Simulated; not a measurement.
Band offset of GaAs/ZnS (11-20) on GaAs by the potential line-up, from a (11-20) superlattice of 7 layers of GaAs and 7 of ZnS (both in the wurtzite type), in-plane lattice that of GaAs; the cell holds Ga14As14Zn14S14 (GaAs and ZnS held in this type, which need not be the stable form). Offsets are the edge of ZnS less that of GaAs.

Values marked by level come from PBE (plane waves to 420 eV, PAW); HSE06 (plane waves to 420 eV, PAW). Geometries and values that name no level are of the first. Scalar-relativistic, without spin–orbit coupling; PBE gaps are too small against experiment. Its k-point mesh 5×5×1, Fermi–Dirac width 0.01 eV. HSE06 ran on meshes of its own (3×3×1, 3×3×5); its edges and gaps are taken over the mesh and over extra points off it, mostly where PBE has its edges.

| quantity (eV) | GaAs | ZnS |
|---|---|---|
| valence edge over the bulk's mean potential (HSE06) | 1.297 | 1.112 |
| conduction edge over the same (HSE06) | 2.305 | 3.634 |

In the superlattice the mean electrostatic potential energy in ZnS lies -1.174 eV against that in GaAs (PBE).

Question: Work out the offsets and the type of alignment.

Answer: Valence: 1.112 − (1.297) + (-1.174) = -1.359 eV. Conduction: 3.634 − (2.305) + (-1.174) = +0.155 eV. The junction is type I (straddling).
